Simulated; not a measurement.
The reference is CrCuO2 (space group R-3m, No. 166; ferromagnetic).

```cif
data_Cr3Cu3O6
_chemical_formula_sum 'Cu3 Cr3 O6'
_space_group_name_H-M_alt 'R-3m :H'
_space_group_IT_number 166
_space_group_name_Hall '-R 3 2"'
_cell_length_a 3.01270
_cell_length_b 3.01270
_cell_length_c 17.11175
_cell_angle_alpha 90.000
_cell_angle_beta 90.000
_cell_angle_gamma 120.000
loop_
_atom_site_label
_atom_site_type_symbol
_atom_site_symmetry_multiplicity
_atom_site_Wyckoff_symbol
_atom_site_fract_x
_atom_site_fract_y
_atom_site_fract_z
_atom_site_occupancy
Cu1 Cu 3 a 0.00000 0.00000 0.00000 1
Cr1 Cr 3 b 0.00000 0.00000 0.50000 1
O1 O 6 c 0.00000 0.00000 0.10844 1
```
(The calculation used a cell of 4 atoms; values per cell refer to that cell.)

The values are results of an electronic-structure code, PBE, PAW, cutoff 420 eV, spin-orbit coupling left out, not measurements.

Before the change:

The width of the top valence band is 1.69 eV and the density comes out as 5.46 g/cm³. The c/a ratio is 5.680. The gap character comes out as indirect, S₂–F (12 % along) → k = (0.077, 0.385, 0.385) in the run's primitive reciprocal basis.

The change: cell and atoms relaxed at a pressure of 5 GPa.

How does this affect the width of the top valence band?

The width of the top valence band grows by 0.11 eV, from 1.69 eV to 1.80 eV.

Predict the new density.

The density goes up from 5.46 g/cm³ to 5.64 g/cm³.

Predict the new c/a ratio.

The c/a ratio increases by 0.064 (5.680 → 5.744).

What happens to the gap character?

The gap character goes from indirect, S₂–F (12 % along) → k = (0.077, 0.385, 0.385) in the run's primitive reciprocal basis to indirect, S₂–F (13 % along) → L.

Load acts through the strain it causes; cell and atoms are relaxed under it. Whether these cells are dynamically stable was not tested. Competing high-pressure phases were not computed. No Hubbard U is applied and the magnetic state is the run's own (CrCuO2 ferromagnetic); small cells can't hold the antiferromagnetic order that many such compounds have, so gaps and moments can be off. Before the change both gap edges have the same spin; at 5 GPa the gap joins edges of opposite spin (a spin-flip gap).
